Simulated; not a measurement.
LiGaO2 (R-3m, No. 166, 4 atoms in the cell; start mp-8002; a measured phase of this formula has another space group) was calculated with PBE0 (PAW).

Numerical settings: plane-wave cutoff 500 eV, 8×8×8 k mesh, gaussian smearing 0.02 eV, scalar-relativistic PAW data made under PBE.

Cell (relaxed with r²SCAN):

```xyz
4
Lattice="1.4538 0.8394 4.8024 -1.4538 0.8394 4.8024 0.0000 -1.6787 4.8024" Properties=species:S:1:pos:R:3 pbc="T T T"
Li     0.0000     0.0000     0.0000
Ga     0.0000     0.0000     7.2035
O      0.0000     0.0000    10.9280
O      0.0000     0.0000     3.4791
```

Question: What does this level give for the band gap?

Answer: 
band gap: 6.67 eV (on the SCF k mesh)

Note: cell and atoms aren't relaxed at this level (largest force component 0.10 eV/Å, pressure -0.5 GPa).

Spin–orbit coupling is not included.

Computed values are for the static lattice.

It cost very roughly 100 core-seconds of CPU time.

A start named mp-… is a Materials Project structure, which need not be a measured phase.
